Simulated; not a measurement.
**Mo3Se4 (space group R-3, No. 148)**

```cif
data_Mo18Se24
_chemical_formula_sum 'Mo18 Se24'
_space_group_name_H-M_alt 'R-3 :H'
_space_group_IT_number 148
_space_group_name_Hall '-R 3'
_cell_length_a 9.46610
_cell_length_b 9.46610
_cell_length_c 11.18081
_cell_angle_alpha 90.000
_cell_angle_beta 90.000
_cell_angle_gamma 120.000
loop_
_atom_site_label
_atom_site_type_symbol
_atom_site_symmetry_multiplicity
_atom_site_Wyckoff_symbol
_atom_site_fract_x
_atom_site_fract_y
_atom_site_fract_z
_atom_site_occupancy
Mo1 Mo 18 f 0.15247 0.17184 0.39447 1
Se1 Se 6 c 0.00000 0.00000 0.21502 1
Se2 Se 18 f 0.04189 0.33751 0.08512 1
```
(The calculation used a cell of 14 atoms; values per cell refer to that cell.)

The values are results of DFT with PBEsol, PAW potentials and a 420 eV plane-wave cutoff, without spin-orbit coupling, not measurements. Settings: 6×6×6 k-points, 0.05 eV Fermi–Dirac smearing.

| Quantity | Value |
|---|---|
| Volume per atom | 20.66 Å³ |
| Density | 6.93 g/cm³ |
| Band gap | zero |
| Total energy | -5199.011 eV/atom (σ→0; compares only within this code and set-up) |

Stability against distortions was not tested. All final runs are without spin polarisation. The zero gap means a metal: filled and empty bands overlap by about 0.16 eV, in line with the metallic character known for this Chevrel phase (Mo6Se8).
